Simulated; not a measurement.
Density of states of TiI6O20H6 (R-3, 33 atoms in the cell).

```yaml
crystal:
  lattice:
    - [5.53568, 3.19603, 3.70677]
    - [-5.53568, 3.19603, 3.70677]
    - [0.00000, -6.39205, 3.70677]
  atoms:
    - { symbol: Ti, position: [0.00000, 0.00000, 0.00000] }
    - { symbol: I, position: [0.79208, 0.16135, 0.36991] }
    - { symbol: I, position: [0.36991, 0.79208, 0.16135] }
    - { symbol: I, position: [0.16135, 0.36991, 0.79208] }
    - { symbol: I, position: [0.20792, 0.83865, 0.63009] }
    - { symbol: I, position: [0.63009, 0.20792, 0.83865] }
    - { symbol: I, position: [0.83865, 0.63009, 0.20792] }
    - { symbol: O, position: [0.35823, 0.35823, 0.35823] }
    - { symbol: O, position: [0.64177, 0.64177, 0.64177] }
    - { symbol: O, position: [0.94220, 0.17040, 0.19220] }
    - { symbol: O, position: [0.19220, 0.94220, 0.17040] }
    - { symbol: O, position: [0.17040, 0.19220, 0.94220] }
    - { symbol: O, position: [0.05780, 0.82960, 0.80780] }
    - { symbol: O, position: [0.80780, 0.05780, 0.82960] }
    - { symbol: O, position: [0.82960, 0.80780, 0.05780] }
    - { symbol: O, position: [0.81520, 0.40120, 0.42680] }
    - { symbol: O, position: [0.42680, 0.81520, 0.40120] }
    - { symbol: O, position: [0.40120, 0.42680, 0.81520] }
    - { symbol: O, position: [0.18480, 0.59880, 0.57320] }
    - { symbol: O, position: [0.57320, 0.18480, 0.59880] }
    - { symbol: O, position: [0.59880, 0.57320, 0.18480] }
    - { symbol: O, position: [0.58510, 0.11900, 0.21400] }
    - { symbol: O, position: [0.21400, 0.58510, 0.11900] }
    - { symbol: O, position: [0.11900, 0.21400, 0.58510] }
    - { symbol: O, position: [0.41490, 0.88100, 0.78600] }
    - { symbol: O, position: [0.78600, 0.41490, 0.88100] }
    - { symbol: O, position: [0.88100, 0.78600, 0.41490] }
    - { symbol: H, position: [0.43200, 0.32500, 0.43500] }
    - { symbol: H, position: [0.43500, 0.43200, 0.32500] }
    - { symbol: H, position: [0.32500, 0.43500, 0.43200] }
    - { symbol: H, position: [0.56800, 0.67500, 0.56500] }
    - { symbol: H, position: [0.56500, 0.56800, 0.67500] }
    - { symbol: H, position: [0.67500, 0.56500, 0.56800] }
```

Computed with PBEsol, default PAW files made with PBE (plane waves).

SCF settings: basis.ecutwfc = 420 eV; kpoints.mp_grid.grid = 4 4 4; hamiltonian.xc = pbesol; hamiltonian.pseudopotentials = {kind: paw} (the program's default PAW files); scf.occupations.method = cold; scf.occupations.width = 0.1 eV. Keys of the DOS step: output.dos.nscf_kmesh.grid = 6 6 6; output.dos.method = {smearing: {sigma: 0.3}} eV.

The starting cell comes from a database of published, mostly measured structures (it also holds non-ambient and calculated ones), without a prior relaxation at this level. Its lattice was rescaled by a random factor within 2.5 % of one. Spin-orbit coupling is off.

Total DOS (both spins), as means of the tabulated values in each energy bin; the zero is the program's Fermi level or highest filled level, and the curve is cut to this window:

| E (eV) | states/eV/cell |
|---|---|
| -7.75 | 12.9 |
| -7.25 | 13.3 |
| -6.75 | 14.6 |
| -6.25 | 14.8 |
| -5.75 | 7.91 |
| -5.25 | 4.76 |
| -4.75 | 12.1 |
| -4.25 | 17.9 |
| -3.75 | 19.7 |
| -3.25 | 26.7 |
| -2.75 | 29.7 |
| -2.25 | 23.7 |
| -1.75 | 10.4 |
| -1.25 | 1.32 |
| -0.75 | 0.01 |
| -0.25 | 0.00 |
| 0.25 | 0.00 |
| 0.75 | 0.04 |
| 1.25 | 2.97 |
| 1.75 | 8.12 |
| 2.25 | 3.12 |
| 2.75 | 9.77 |
| 3.25 | 13.7 |
| 3.75 | 13.7 |

The gap on the SCF mesh is 2.92 eV.

Keys are those of the program.
